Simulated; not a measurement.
Functionals compared on the (11-20) surface of wurtzite CdS in its 1x1 cell (cut with top plane 2 Cd + 2 S, bottom plane 2 Cd + 2 S), outermost plane spacing 2.10 Å in the ideal cut, in the program (plane waves, PAW). The structure was relaxed with PBE; the other rows are single points on it, each with its references at the same level. Cutoff 420 eV (500 eV for r2SCAN). Ionisation potential less electron affinity is the bulk band gap; PBE's edges come from a band calculation, the others move with the bulk's levels on the slab's mesh.

Model: 28-atom slab, Cd14S14, 12.6 Å thick at the start, 4x4x1 mesh, Fermi-Dirac 0.025 eV, dipole correction, all atoms relaxed; start symmetry kept, larger cells not searched; no spin, no spin-orbit, no U. These notes are the PBE run's.

| functional | surface energy (J/m²) | ionisation potential (eV) | electron affinity (eV) | gap of the slab on its k-mesh (eV) | highest filled level below the top vacuum level (eV) | rough cost of the single point |
|---|---|---|---|---|---|---|
| PBE | 0.32 | 6.03 | 4.91 | 1.55 | 6.06 | – |
| LDA | ___ | ___ | ___ | ___ | ___ | around 5 core-minutes (rough) |
| PBEsol | 0.38 | 6.03 | 5.05 | 1.46 | 6.07 | around 5 core-minutes (rough) |
| RPBE | 0.23 | 5.96 | 4.67 | 1.69 | 5.98 | about 5 core-minutes (a rough figure) |
| r2SCAN | 0.42 | 6.33 | 4.76 | 1.97 | 6.34 | very roughly 8 core-minutes |

Question: What belongs in the gaps?

Answer: 
- LDA, surface energy (J/m²): 0.47
- LDA, ionisation potential (eV): 6.21
- LDA, electron affinity (eV): 5.38
- LDA, gap of the slab on its k-mesh (eV): 1.33
- LDA, highest filled level below the top vacuum level (eV): 6.25

The program is a first-principles code.
